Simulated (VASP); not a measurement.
**KBr: transverse stress against strain**

KBr (rock salt, Fm-3m, 35.228 Å³/atom and stress up to 0.01 GPa in the relaxed cell, cube axes along x, y and z) under a strain ε along a cube axis (axis z), the other axes held. PBEsol in VASP (plane waves, PAW), 480 eV, 8×8×8 Γ-centred mesh, Gaussian smearing 0.05 eV; ions are relaxed, or left where forces stay under 0.02 eV/Å, within the symmetry of each cell. Stress is positive for a compressed cell.

Here s stands for strain and y for stress xx.

| strain (%) | stress xx (GPa) |
|---|---|
| -3.00 | ? |
| -1.50 | 0.08 |
| -1.00 | 0.05 |
| -0.50 | 0.03 |
| 0.00 | 0.00 |
| 0.50 | -0.02 |
| 1.00 | -0.05 |
| 1.50 | -0.07 |

Fit y of the 7 rows that show it with a straight line. Means: s 0, y 0.003. About the means, the sum of products is -0.35000 and the sum of squares of s is 7.0000; the slope is their ratio. Least squares gives y = 0.003 - 0.0500·s. Residuals (row less fit): 0.002, -0.003, 0.002, -0.003, 0.002, -0.003, 0.002; standard error 0.003 (degrees of freedom: 5). The slope gives the elastic constant C12 ≈ 5 GPa, good to one figure only: the fit's standard error of 0.1 GPa comes mostly from rounding the rows to 0.01 GPa, and that rounding shifts the slope by more than this error.

Task: What does the fit predict for y at s = -3.00, and how far is the calculated value from it?

Result: y = 0.003 - 0.0500 × (-3.0) = 0.153 GPa. The calculation gives 0.15 GPa, which the fit meets to the printed digits. The row lies outside the fitted rows, so this is an extrapolation. The scatter of the fitted rows lies at the last printed digit.

Rows are the converged runs of the series near zero and its far end, less any whose ions stayed unrelaxed beside relaxed ones; series whose fitted rows scatter by over a few per cent of the range, as at a crossing or softening among them, aren't shown in this form. Most that stay on the fit to the last digits aren't either.
